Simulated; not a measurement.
# Point defect Li interstitial in diamond

Method: PBE, PAW (plane waves to 420 eV). The supercell holds 64 host sites (2×2×2 repeats of the unit cell), with a 2×2×2 shifted k-point sampling for the final energies. Site at the start: void with 4C nearest. Energies of charged states are corrected for periodic images (point charge plus alignment at distant sites). Dielectric constants: PBE linear response of the host. Host gap at this level: 4.13 eV. A cell of this size leaves errors of a few tenths of an eV. PBE underestimates the host's gap, which shifts levels and can delocalise carriers. Spin–orbit coupling is left out. Each state is the lowest found from its start.

Formation energies E_f are given with the Fermi level at the valence-band maximum. Chemical conditions: impurity bounded by its compound with the host (Δμ(Li) = -1.72 eV, bounded by LiC12 (P6/mmm); only phases computed here count, gases as isolated molecules at 0 K). Reference phases: Li: bcc Li.

The name describes the start; the neighbours show where the added atom ended.

```
charge         moment (μB)  point group  largest move off a lattice site (Å)                                           neighbours of the added atom at the end (Å)  image correction with alignment (eV)  E_f, impurity bounded by its compound with the host (eV)
------  ------------------  -----------  -----------------------------------  ------------------------------------------------------------------------------------  ------------------------------------  --------------------------------------------------------
+1      not spin-polarised           Td                                 0.08                                                        C 1.63, C 1.63, C 1.63, C 1.63                                  0.58                                                      6.17
0                      1.0           Cs                                 0.28  C 1.62, C 1.63, C 1.69, C 1.69, C 1.79, C 1.83, C 1.83, C 1.86 (the shell may go on)                                  0.00                                                     10.17
```

Point groups are those of the whole cell at tolerances of 0.03 and 0.1 Å ("near" where only the looser one holds); none is given for unsettled states.

Transition levels above the valence-band maximum: ε(+1/0) = 4.00 eV. This is closer to the conduction-band edge (4.13 eV) than the error of a cell of this size, so the run doesn't settle whether the neutral defect binds its electron or is a donor that gives it to the conduction band.
